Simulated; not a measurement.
**BeF2 (P3₁21, No. 152): band gap by level of theory**

No measured value is used here.

```
level (code)                         value (eV)
-----------------------------  ----------------
LDA                                  ?
PBEsol                 8.43 (indirect)
r²SCAN                               ?
B3LYP (VWN-RPA form)  10.92 (indirect)
r²SCAN0               12.03 (indirect)
Hartree–Fock          20.61 (indirect)
```

Some entries are withheld; supply them.


- LDA, value (eV): 8.16 (indirect)
- r²SCAN, value (eV): 9.30 (indirect)

Computed values are for a static lattice.  Values are at the measured cell. Cutoffs and k meshes differ between the levels. The program's density-functional and Hartree–Fock values are scalar-relativistic unless marked +SOC, with PAW data made under PBE.
